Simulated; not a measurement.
Several settings converged on Yb (Fm-3m, 1 atom in the cell)

```
Yb
1.0
    0.00000     2.75370     2.75370
    2.75370     0.00000     2.75370
    2.75370     2.75370     0.00000
Yb
1
Direct
  0.00000   0.00000   0.00000
```

Base method: PBE (plane waves, PAW).

Base settings: basis.ecutwfc = 30.9 Ry; kpoints.mp_grid.grid = 10 10 10; hamiltonian.xc = pbe; hamiltonian.pseudopotentials = {kind: paw} (the program's default PAW files); scf.occupations.method = fermi_dirac; scf.occupations.width = 0.0073 Ry.

The count of work is k-points × plane waves × bands × iterations; it is no time. 

**The cutoff for other potential files**

Level: DFT, PBE, plane waves, harder PAW files (source: dft).

In this ladder: hamiltonian.pseudopotentials = {kind: paw, source: dft}.

The second cell is the first with its lattice scaled by 0.98.

The mesh stays at the base's, so the ladder's end is converged at best in this setting alone.

The first pressure column holds the program's estimate of the finite-basis (Pulay) stress, which hides part of the cutoff error; the other is without it.

Only quantities that move along the ladder and can be compared are tabulated.

```csv
basis.ecutwfc,free energy less the last step's (meV/atom),energy of the compressed cell less the first (meV/atom),pressure (GPa),pressure without the Pulay estimate (GPa),count of work / last
27.2 Ry,2930.25,-3.47,0.09,-88.99,0.081
33.1 Ry,215.06,-24.64,-2.05,-10.58,0.14
42.3 Ry,1.36,-28.03,-2.17,-2.24,0.22
51.1 Ry,0.51,-28.07,-2.17,-2.17,0.29
60.3 Ry,0.38,-28.06,-2.17,-2.17,0.36
72.4 Ry,0.22,-28.05,-2.17,-2.17,0.46
90.4 Ry,0.12,-28.05,-2.17,-2.17,0.66
120.5 Ry,0.00,-28.05,-2.17,-2.17,1.0
```

Coarsest basis.ecutwfc that holds the free energy within 2 meV/atom of the last step, with all finer ones: 42.3 Ry, at 0.22 of the last step's count of work; the step before is off by 220 meV/atom.

Coarsest basis.ecutwfc that holds the pressure within 0.05 GPa of the last step, with all finer ones: 42.3 Ry, at 0.22 of the last step's count of work; the step before is off by 0.12 GPa.

Coarsest basis.ecutwfc that holds the energy of the compressed cell less the first within 0.2 meV/atom of the last step, with all finer ones: 42.3 Ry, at 0.22 of the last step's count of work; the step before is off by 3.4 meV/atom.

The energy difference between the two cells stays within 1 meV/atom of the last step's from 42.3 Ry on, the total only from 51.1 Ry on: much of the error is common to both cells and cancels.

At the lowest cutoff the pressure without the Pulay estimate lies 86.8 GPa under the last step's, the usual sign of Pulay stress in an incomplete plane-wave basis.

**The relaxed cell against the cutoff**

In this ladder: relax = cell and atoms.

The mesh stays at the base's, so the ladder's end is converged at best in this setting alone.

Only quantities that move along the ladder and can be compared are tabulated.

```csv
basis.ecutwfc,relaxed volume (Å³/atom),relaxation steps
15.4 Ry,45.680,113
18.4 Ry,41.808,6
21.7 Ry,36.505,20
26.1 Ry,35.740,7
30.9 Ry,35.770,7
37.1 Ry,35.778,7
46.3 Ry,35.867,5
61.7 Ry,35.868,5
```

Coarsest basis.ecutwfc that holds the relaxed volume within 0.179 Å³/atom of the last step, with all finer ones: 26.1 Ry; the step before is off by 0.64 Å³/atom.

At the lowest cutoff the cell relaxes to a volume 27 % larger than at the highest. The program relaxes on a stress corrected for the finite basis.

On the base run: the starting cell has typed, rounded lattice constants, without a prior relaxation at this level. Its lattice was rescaled by up to half a per cent. Spin polarisation is off.

Keys are those of the program.
